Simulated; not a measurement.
Structure of amorphous Ge22O40 (periodic cell):

```xyz
62
Lattice="10.2114 0.0708 0.0634 0.0708 9.9919 0.1436 0.0634 0.1436 10.1238" Properties=species:S:1:pos:R:3 pbc="T T T"
Ge     0.4021     4.8122     3.5372
Ge     7.9735     6.4147     8.1899
Ge     9.0066     9.9035     0.6519
Ge     5.9557     6.8459     0.6598
Ge     1.3829     2.4907     7.2493
Ge     4.1882     8.0819     6.3401
Ge     3.2653    10.0732     8.5530
Ge     3.7355     4.6226     9.9729
Ge     9.3039     2.1892     2.5662
Ge     2.1886     7.2282     3.9729
Ge     3.9988     2.0965     2.1155
Ge     9.8729     3.9456     9.8514
Ge     5.7846     0.5411     6.8266
Ge     3.4321     8.8922     1.4585
Ge     9.4666     7.0547     5.3268
Ge     6.7344     2.2636     0.3154
Ge     6.8657     3.1447     3.3881
Ge     3.9652     2.9335     5.2433
Ge     1.3071     5.9052     8.2449
Ge     5.1710     5.0998     7.2113
Ge     8.8930     1.3729     7.8974
Ge     8.6581     7.1024     2.3587
O      9.8649     5.8060     2.2757
O      3.5248     2.9833     3.5524
O      9.6818     5.2816     5.0938
O      4.2801     6.6341     7.3661
O      3.7504     7.6553     4.6911
O      4.9135     0.5912     8.3874
O      7.2969     0.4992     0.5578
O      4.3549     4.0519     8.3839
O      3.3230     2.9876     0.7386
O     10.0118     0.9243     1.5464
O      8.0511     3.1700     1.6419
O      9.3427     5.7144     9.0824
O      6.9282     5.2041     7.3938
O      8.6369     2.7776     8.9578
O      0.4683     3.1180     3.0821
O      5.7597     2.0164     2.1674
O      4.9989     5.3575     0.6321
O      5.0804     8.2491     1.2918
O      6.8660     7.3729     9.2402
O      2.2484     7.9174     2.3437
O      2.2959     5.6186     9.7946
O      4.9261     1.4883     5.5831
O      2.9505     9.1308     7.0733
O      7.4380     1.0640     6.9468
O      8.4531     7.7165     4.0206
O      2.3414     3.0453     5.9091
O      2.1835     1.5129     8.4788
O      8.1731     1.8631     3.8734
O      2.0436     5.4641     3.7727
O      3.3246     0.4656     2.1304
O      0.8598     7.7770     5.0431
O      4.9062     4.3902     5.6184
O      7.1080     6.3920     1.9138
O      0.8971     3.9548     8.1258
O      9.5784    10.0338     9.0582
O      5.7765     8.8738     6.3252
O      9.2305     8.2295     1.1425
O      2.8252     9.0918     9.9400
O      8.7415     7.4164     6.9024
O     10.1574     1.7324     6.6975
```

Method: PBE, scalar-relativistic without spin-orbit coupling (plane waves to 420 eV, PAW). The usual formal charges leave 8 electrons over, so the level spacing at the Fermi energy parts defect or band states and needn't be the band gap.

The cell was made by melting and quenching with the CHGNet potential and then relaxed with DFT. O atoms were pushed apart under 1.9 Å during the dynamics, to hinder bonds among them. The hot cell started wider than the set density and was brought back towards it in steps. It is the lowest in DFT energy of 2 quenches. It is a model cell: composition and starting density were chosen by hand, and all elements were melted together. No dispersion term was used. A short ab initio anneal came between quench and relaxation. Its density started from a set value of 3.78 and ended at 3.60 g/cm³. The quench (nominally 420 K/ps over its main leg) was far faster than any real one, so the model tends to hold more defects than a real film. Values belong to this one cell and scatter from quench to quench. Volume and shape were free in the relaxation.

Cut-offs for bonds: Ge-Ge 2.81 Å, Ge-O 2.48 Å, O-O 1.58 Å. Two cations that share two anions don't count as bonded, nor two that share one unless they lie closer than Ge-Ge 2.57 Å.

**Question.** Give the coordination numbers, mean bond lengths and angles.

**Answer.** 
| Property | Result |
|---|---|
| Mean coordination of Ge by anions | 3.86 (3 with 3, 19 with 4) |
| Mean coordination of O | 2.12 (35 with 2, 5 with 3) |
| Mean Ge-O bond | 1.817 Å (spread 0.117 Å, 85 counted) |
| Bond angle at Ge | mean 107.3°, spread 9.8° |
| Bond angle at O | mean 124.4°, spread 14.5° |

**Question.** Which atoms depart from the most common coordination of their element?

**Answer.** Ge12 has 3 (O36 1.92 Å, O34 2.00 Å, O56 2.07 Å); Ge17 has 3 (O50 1.89 Å, O38 2.00 Å, O33 2.11 Å); Ge19 has 3 (O43 1.86 Å, O56 2.00 Å, O34 2.32 Å); O33 has 3 (Ge9 1.84 Å, Ge16 2.08 Å, Ge17 2.11 Å); O34 has 3 (Ge2 1.78 Å, Ge12 2.00 Å, Ge19 2.32 Å); O36 has 3 (Ge21 1.78 Å, Ge12 1.92 Å, Ge16 2.39 Å); O38 has 3 (Ge11 1.76 Å, Ge17 2.00 Å, Ge16 2.11 Å); O56 has 3 (Ge5 1.77 Å, Ge19 2.00 Å, Ge12 2.07 Å).

**Question.** List the pairs of like atoms that count as bonded by the rules above.

**Answer.** There are none by these rules.
